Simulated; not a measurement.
Band offset of SrO/KF (001) on SrO by the potential line-up, from a (001) superlattice of 6 layers of SrO and 6 of KF (both in the rock salt type), in-plane lattice that of SrO; the cell holds Sr6O6K6F6. Offsets are the edge of KF less that of SrO.

Values marked by level come from PBE (plane waves to 420 eV, PAW); r2SCAN (plane waves to 500 eV, PAW); HSE06 (plane waves to 420 eV, PAW). Geometries and values that name no level are of the first. Spin–orbit coupling is left out; PBE gaps are too small against experiment. Its k-point mesh 7×7×1, Fermi–Dirac width 0.01 eV. HSE06 ran on meshes of its own (6×6×4); its edges and gaps are taken over the mesh and over extra points off it, mostly where PBE has its edges.

```
quantity (eV)                                          SrO      KF
---------------------------------------------------  -----  ------
valence edge over the bulk's mean potential (HSE06)  4.371  -2.853
conduction edge over the same (HSE06)                9.169   5.386
```

In the superlattice the mean electrostatic potential energy in KF lies +3.487 eV against that in SrO (PBE).

Task: Work out the offsets and the type of alignment.

Result: Valence: -2.853 − (4.371) + (+3.487) = -3.74 eV. Conduction: 5.386 − (9.169) + (+3.487) = -0.30 eV. At this level the junction is type II (staggered). HSE06 too makes the gap of a wide-gap fluoride such as KF much too small, so the sign of the small conduction offset, and with it the type, is not settled.
